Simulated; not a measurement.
Unnamed-code run on In₂CdS₄ (Fd-3m, 14 atoms in the cell): self-consistent single point.

Method: PBE (plane waves, PAW; the unnamed code).

```xyz
14
Lattice="0.0000 5.2230 5.2230 5.2230 0.0000 5.2230 5.2230 5.2230 0.0000" Properties=species:S:1:pos:R:3 pbc="T T T"
In     1.3058     1.3058     1.3058
In     1.3058     3.9173     3.9173
In     3.9173     1.3058     3.9173
In     3.9173     3.9173     1.3058
Cd     7.8345     7.8345     7.8345
Cd     5.2230     5.2230     5.2230
S      3.7877     3.7877     3.7877
S      3.7877     6.6583     6.6583
S      6.6583     3.7877     6.6583
S      6.6583     6.6583     3.7877
S      9.2698     9.2698     9.2698
S      9.2698     6.3992     6.3992
S      6.3992     9.2698     6.3992
S      6.3992     6.3992     9.2698
```

Reference input (self-consistent single point, DFT, PBE, plane waves, default PAW files): basis.ecutwfc = 420 eV; kpoints.mp_grid.grid = 6 6 6; hamiltonian.xc = pbe; hamiltonian.pseudopotentials = {kind: paw} (the program's default PAW files); scf.occupations.method = fermi_dirac; scf.occupations.width = 0.1 eV. This run's input differs from it in these lines:

Unnamed-code input:
```diff
@@ -21,3 +21,3 @@
 basis:
-  ecutwfc: 420.0
+  ecutwfc: 485.0
 kpoints:
```

Log, with long lists cut:

```
SCF iter   1: F=—  HF=-46122.831498 eV  |F-HF|=—  |Δ(HF+E_count)|=         —  Δρ=7.41e-4  dr2=1.49e-3  ethr=1.77e-3  ⟨swp⟩=8.7  Hψ=5683  notcnv=0  defer=1
all-band conjugate gradients solve this SCF's bands
preconditioner: auto → Resta (q_TF=auto, 2.424 Å⁻¹)
SCF iter   2: F=—  HF=-46122.830557 eV  |F-HF|=—  |Δ(HF+E_count)|=   9.41e-4  Δρ=4.74e-4  dr2=6.62e-4  ethr=1.07e-6  ⟨swp⟩=3.1  Hψ=2892  notcnv=0  defer=1
   [... lines left out ...]
SCF iter   4: F=—  HF=-46122.830917 eV  |F-HF|=—  |Δ(HF+E_count)|=   1.82e-5  Δρ=6.69e-5  dr2=1.71e-5  ethr=7.26e-8  ⟨swp⟩=2.2  Hψ=2197  notcnv=0  defer=1
SCF iter   5: F=—  HF=-46122.830868 eV  |F-HF|=—  |Δ(HF+E_count)|=   4.87e-5  Δρ=1.71e-5  dr2=1.21e-6  ethr=1.22e-8  ⟨swp⟩=2.1  Hψ=2100  notcnv=0  defer=1
SCF iter   6: F=—  HF=-46122.830869 eV  |F-HF|=—  |Δ(HF+E_count)|=   1.30e-6  Δρ=7.75e-6  dr2=2.60e-7  ethr=8.64e-10  ⟨swp⟩=2.0  Hψ=2352  notcnv=0  defer=1
SCF iter   7: F=-46122.830869 eV  HF=-46122.830869 eV  |F-HF|=1.08e-8  |Δ(HF+E_count)|=   1.43e-7  Δρ=2.80e-6  dr2=2.40e-8  ethr=7.14e-11  ⟨swp⟩=10.1  Hψ=5497  notcnv=0
SCF 1 converged in 7 iterations: F = -46122.830869 eV  dr2 = 2.40e-8
Free energy (F): -46122.830869 eV
Internal energy: -46122.830859 eV  (E = F + TS)
E sigma→0 (E₀):  -46122.830864 eV
Entropy (-TS):   -0.000011 eV (-0.001 meV/atom)
Fermi energy:    9.721396 eV
--- Forces (eV/Å), atoms counted from 1 ---
  atom   1  In    -0.00000000    -0.00000000     0.00000000
  atom   2  In     0.00000000    -0.00000000     0.00000000
  atom   3  In     0.00000000    -0.00000000     0.00000000
  atom   4  In     0.00000000    -0.00000000     0.00000000
  atom   5  Cd     0.00000000     0.00000000     0.00000000
  atom   6  Cd    -0.00000000    -0.00000000     0.00000000
  atom   7  S      0.97403245     0.97403245     0.97403245
  atom   8  S      0.97403245    -0.97403245    -0.97403245
   [... lines left out ...]
  atom  14  S      0.97403245     0.97403245    -0.97403245
--- Stress (GPa, compression-positive) ---
       16.840398       0.000000       0.000000
        0.000000      16.840398      -0.000000
       -0.000000       0.000000      16.840398
  P = ⅓ Tr σ = 16.8404 GPa (168.404 kbar)
  The stress holds the Pulay correction. Without it, at fixed plane waves, as pw.x and ABINIT print it: P = 16.8186 GPa
```

The run converged in 7 iterations. Against the reference run the free energy goes down by 1.1 meV/atom, the pressure moves little (16.85 to 16.84 GPa), the largest force hardly changes (1.688 to 1.687 eV/Å) and the gap on the mesh stays at 2.074 eV.

The starting cell was generated: these elements placed on a structure prototype, without a prior relaxation; it need not be a known phase or ordering of this composition. Its lattice was rescaled by a random factor within 2.5 % of one. Forces in this geometry exceed 1 eV/Å. The unnamed code's pressure includes its estimate of the finite-basis (Pulay) stress.
